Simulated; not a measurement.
Partial pair distribution functions of a relaxed model of amorphous Si₄₅N₆₀, broadened by 0.06 Å; density 3.01 g/cm³. Computed with PBE, scalar-relativistic without spin-orbit coupling (plane waves to 420 eV, PAW).

It comes from a melt-quench run on a machine-learned potential (CHGNet), relaxed afterwards by DFT. N atoms were pushed apart under 1.9 Å during the dynamics, to hinder bonds among them. The hot cell started wider than the set density and was brought back towards it in steps. It is the lowest in DFT energy of 2 quenches. It is a model cell: composition and starting density were chosen by hand, and all elements were melted together. No dispersion term was used. Its density started from a set value of 3.05 and ended at 3.01 g/cm³. The simulated quench (nominally 300 K/ps over its main leg) is rapid and tends to freeze in more defects than a deposited or slowly cooled glass has. Values belong to this one cell and scatter from quench to quench. Volume and shape were free in the relaxation.

| r (Å) | g Si-N | g Si-Si | g N-N |
|---|---|---|---|
| 1.45 | 0.01 | 0.00 | 0.00 |
| 1.55 | 0.34 | 0.00 | 0.00 |
| 1.65 | 3.98 | 0.00 | 0.00 |
| 1.75 | 9.54 | 0.00 | 0.00 |
| 1.85 | 4.85 | 0.00 | 0.00 |
| 1.95 | 1.04 | 0.00 | 0.00 |
| 2.05 | 0.19 | 0.00 | 0.00 |
| 2.15 | 0.10 | 0.00 | 0.00 |
| 2.25 | 0.04 | 0.00 | 0.00 |
| 2.35 | 0.00 | 0.09 | 0.12 |
| 2.45 | 0.02 | 0.49 | 0.75 |
| 2.55 | 0.09 | 0.89 | 1.45 |
| 2.65 | 0.13 | 0.84 | 2.14 |
| 2.75 | 0.16 | 1.50 | 2.99 |
| 2.85 | 0.30 | 2.20 | 3.21 |
| 2.95 | 0.47 | 2.94 | 2.87 |
| 3.05 | 0.53 | 2.99 | 1.97 |
| 3.15 | 0.65 | 2.62 | 1.14 |
| 3.25 | 0.94 | 2.09 | 0.95 |
| 3.35 | 1.15 | 0.97 | 0.77 |
| 3.45 | 1.24 | 0.33 | 0.45 |
| 3.55 | 1.39 | 0.28 | 0.49 |
| 3.65 | 1.02 | 0.27 | 0.63 |
| 3.75 | 1.09 | 0.44 | 0.57 |
| 3.85 | 1.35 | 0.68 | 0.42 |
| 3.95 | 1.19 | 0.57 | 0.38 |
| 4.05 | 1.38 | 0.41 | 0.59 |
| 4.15 | 1.46 | 0.52 | 0.58 |
| 4.25 | 1.62 | 0.78 | 0.64 |
| 4.35 | 1.60 | 0.87 | 0.79 |
| 4.45 | 1.56 | 0.92 | 0.65 |
| 4.55 | 1.24 | 1.01 | 0.85 |
| 4.65 | 0.87 | 0.79 | 1.16 |
| 4.75 | 0.67 | 0.77 | 1.25 |
| 4.85 | 0.70 | 1.24 | 1.31 |
| 4.95 | 0.56 | 1.34 | 1.44 |
| 5.05 | 0.49 | 1.27 | 1.40 |
| 5.15 | 0.60 | 1.29 | 1.37 |

Within 2.28 Å each Si has 4.09 N neighbours on average.
